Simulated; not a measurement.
Antifluorite Li2Se was calculated with r²SCAN (plane waves, PAW).

Run with plane-wave cutoff 600 eV, 10×10×10 k mesh, scalar-relativistic PAW data made under PBE.

The cell has the measured lattice: a = 6.002 Å, b = 6.002 Å, c = 6.002 Å, α = 90.00°, β = 90.00°, γ = 90.00°.

Question: Predict the Voigt–Reuss–Hill shear modulus (Hill average), elastic constant C12, Young modulus, elastic constant C11, Poisson ratio and elastic constant C44.

Answer: 
Voigt–Reuss–Hill shear modulus (Hill average): 28.1 GPa
elastic constant C12: 16.6 GPa
Young modulus: 66.1 GPa
elastic constant C11: 69.2 GPa
Poisson ratio: 0.177
elastic constant C44: 29.3 GPa

Note: the cell isn't this level's own, so it is under some stress, which shifts stiffness and frequencies.

Elastic constants are with the ions relaxed.
